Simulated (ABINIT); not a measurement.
Worked example: self-consistent single point of RuAl (P1, 2 atoms in the cell) in ABINIT.

Computed with PBE, PAW (JTH v2.0 PBE PAW) (plane waves; ABINIT).

The change in words: atoms moved at random. Reference geometry:
```yaml
crystal:
  lattice:
    - [2.99150, 0.00000, 0.00000]
    - [0.00000, 2.99150, 0.00000]
    - [0.00000, 0.00000, 2.99150]
  atoms:
    - { symbol: Al, position: [0.50000, 0.50000, 0.50000] }
    - { symbol: Ru, position: [0.00000, 0.00000, 0.00000] }
```

Reference input (self-consistent single point, DFT, PBE, plane waves, PAW (JTH v2.0 PBE PAW)): pseudos = [Al.GGA_PBE-JTH.xml, Ru.GGA_PBE-JTH.xml]; ecut = 21 Ha; pawecutdg = 42 Ha; ixc = 11; occopt = 7; tsmear = 0.00999582 Ha; ngkpt = 9 9 9; nshiftk = 1; shiftk = 0 0 0; potentials = JTH v2.0 PBE PAW; nband = 15; kptopt = 1. This run's input differs from it in these lines:

```diff
@@ -13,4 +13,4 @@
 xcart
-         1.4957475000    1.4957475000    1.4957475000
-         0.0000000000    0.0000000000    0.0000000000
+         1.4593589548    1.5286359960    1.4954274100
+         0.0363885452    2.9586065040    0.0003200900
       Angstrom
```

Output (repeated stretches shortened):

```
--- !BeginCycle
solver: {iscf: 17, nstep: 60, nline: 4, wfoptalg: 10, }
tolerances: {toldfe: 1.00E-09, }
...

     iter   Etot(hartree)      deltaE(h)  residm     nres2
 ETOT  1  -95.330320677517    -9.533E+01 1.360E+01 1.401E+01
 ETOT  2  -97.870030052359    -2.540E+00 2.916E-01 7.360E+00
 ETOT  3  -97.851300523277     1.873E-02 2.026E-01 1.917E+00
 ETOT  4  -97.848330054236     2.970E-03 6.426E-02 1.124E+00
 ETOT  5  -97.844504585523     3.825E-03 2.093E-02 1.107E-02
   [... 3 lines left out ...]
 ETOT  9  -97.844553354902     3.293E-10 1.941E-03 1.794E-06
 ETOT 10  -97.844553351477     3.425E-09 2.304E-03 7.708E-08
 ETOT 11  -97.844553351628    -1.511E-10 1.729E-03 5.708E-09
 ETOT 12  -97.844553351624     3.482E-12 1.993E-03 5.241E-10
 At SCF step   12, etot is converged :
  for the second time, diff in etot=  3.482E-12 < toldfe=  1.000E-09

 Cartesian components of stress tensor (hartree/bohr^3)
  sigma(1 1)= -1.16982920E-04  sigma(3 2)=  2.29271536E-07
  sigma(2 2)= -1.19720980E-04  sigma(3 1)= -2.63321383E-07
  sigma(3 3)= -1.33925244E-04  sigma(2 1)=  2.62247686E-05

 ----iterations are completed or convergence reached----

 reduced coordinates (array xred) for    2 atoms
       0.487836002125      0.510994002222      0.499893002172
       0.012164000060      0.989006004331      0.000107000012
 cartesian forces (eV/Angstrom) at end:
    1      0.58005372234919    -0.52593326315534     0.00516885576285
    2     -0.58005372234919     0.52593326315534    -0.00516885576285
 frms,max,avg= 4.5206741E-01 5.8005372E-01   2.544E-04 -2.110E-04  2.688E-05 e/A
   [... lines left out ...]
 Fermi (or HOMO) energy (eV) =  11.98479   Average Vxc (eV)= -11.94084
   [... lines left out ...]
'-kT*entropy'       : -2.30203198626782E-03
total_energy        : -9.78445522193601E+01
total_energy_eV     : -2.66248566905082E+03
...

-Cartesian components of stress tensor (GPa)         [Pressure=  3.6348E+00 GPa]
- sigma(1 1)= -3.44175575E+00  sigma(3 2)=  6.74540033E-03
- sigma(2 2)= -3.52231223E+00  sigma(3 1)= -7.74718125E-03
- sigma(3 3)= -3.94021604E+00  sigma(2 1)=  7.71559199E-01

 Calculation completed.
```

The run converged in 12 iterations. 

The starting cell has typed, rounded lattice constants, without a prior relaxation at this level. Its lattice was rescaled by a random factor within 2.5 % of one. For this run, on top of that: atoms moved at random. Spin polarisation is off. With a pressure of about 4 GPa the cell is away from its equilibrium volume at this level.

These are the values that this program gave, and no reference: the one-centre exchange-correlation terms come from a truncated expansion.

Cost on one core of a shared machine: roughly 2 min.
